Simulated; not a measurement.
Start of a relaxation of (Ge,Sn) alloy cell Sn4Ge13 (type-II clathrate frame start), prepared with a machine-learned potential:

```xyz
34
Lattice="0.0005 8.0869 8.0625 8.0476 0.0222 8.0408 8.0658 8.0834 0.0040" Properties=species:S:1:pos:R:3 pbc="T T T"
Ge    -0.0497    -0.1380     0.0299
Ge     3.9093     3.9215     3.9640
Ge     5.4156    10.6414    10.5821
Sn     9.6213     9.4664    14.6139
Ge    10.6684     5.5392    10.5033
Ge    14.5774    14.6901    14.6274
Sn     5.3950     5.6328     5.4033
Ge     9.5557    14.7393     9.6041
Ge    10.5906    10.5444     5.4685
Ge    14.5959     9.3450     9.5863
Ge     7.8310    11.1104    11.1228
Ge     9.2794     4.0072     7.0853
Sn     8.1127     5.0379    11.2946
Ge     7.0474    12.2299     7.0995
Sn     8.1347     5.0322     4.8532
Sn     8.9996    12.1697     8.9499
Ge     8.1677    11.1123     5.0766
Sn     7.2748     3.7549     8.8881
Sn    11.1124     8.1522    11.1233
Ge     7.1788     9.0615     3.9868
Ge    11.1994     8.1902     4.9594
Ge     6.9121     7.2441    12.2239
Ge     4.9866     8.2678     4.9999
Ge     8.7662     8.9697    12.1279
Ge     4.8564     8.2867    11.2217
Ge     9.0539     7.3686     3.9299
Ge    11.1814    11.0385     7.8613
Ge     3.8752     7.3739     9.0940
Ge     4.9971    11.2596     8.1869
Ge    12.1922     7.1516     7.0511
Sn     4.8207     5.0448     8.1508
Ge    12.2158     8.9284     8.8175
Ge    11.3558     5.0429     8.1073
Ge     4.1336     9.1043     7.2574
```

Calculation: r2SCAN (plane waves to 500 eV, PAW). Spin–orbit coupling is left out. Its k-point mesh 3×3×3, Fermi–Dirac width 0.01 eV.

Held fixed: nothing of the cell; free forces relaxed under 0.03 eV/Å.

Task: What does it relax into, and how much energy is released?

Result: The energy falls by 0.947 eV, and the end has space group P1.

```xyz
34
Lattice="-0.0389 7.9100 7.9276 7.8902 -0.0098 7.8986 7.8910 7.8818 -0.0107" Properties=species:S:1:pos:R:3 pbc="T T T"
Ge    -0.0700    -0.1171     0.0409
Ge     3.8650     3.8529     3.8834
Ge     5.3099    10.3923    10.4255
Sn     9.3205     9.3019    14.3795
Ge    10.4736     5.3421    10.3647
Ge    14.2532    14.3023    14.3640
Sn     5.2982     5.4804     5.3210
Ge     9.3185    14.4215     9.3837
Ge    10.3641    10.3384     5.3706
Ge    14.3089     9.1620     9.3480
Ge     7.6774    10.8413    10.9674
Ge     8.9710     3.9154     7.0182
Sn     7.9922     4.8982    11.0866
Ge     6.8655    11.9010     6.9374
Sn     7.9502     4.8765     4.8173
Sn     8.7567    11.8634     8.8086
Ge     7.9561    10.8409     4.9534
Sn     7.0389     3.7576     8.7867
Sn    10.8992     7.8807    10.9102
Ge     7.0016     8.8120     3.8619
Ge    10.9416     7.9815     4.8523
Ge     6.8429     7.0681    12.0212
Ge     4.8890     8.0230     4.9059
Ge     8.6200     8.7880    11.8966
Ge     4.7789     8.0368    11.0124
Ge     8.8680     7.1113     3.8019
Ge    10.9010    10.7768     7.7355
Ge     3.7863     7.1439     8.9194
Ge     4.8362    10.9581     8.0327
Ge    11.9185     6.9408     6.9393
Sn     4.6917     4.8970     7.9355
Ge    11.9547     8.7541     8.6668
Ge    11.0149     4.8540     7.9997
Ge     3.9600     8.8433     7.0694
```
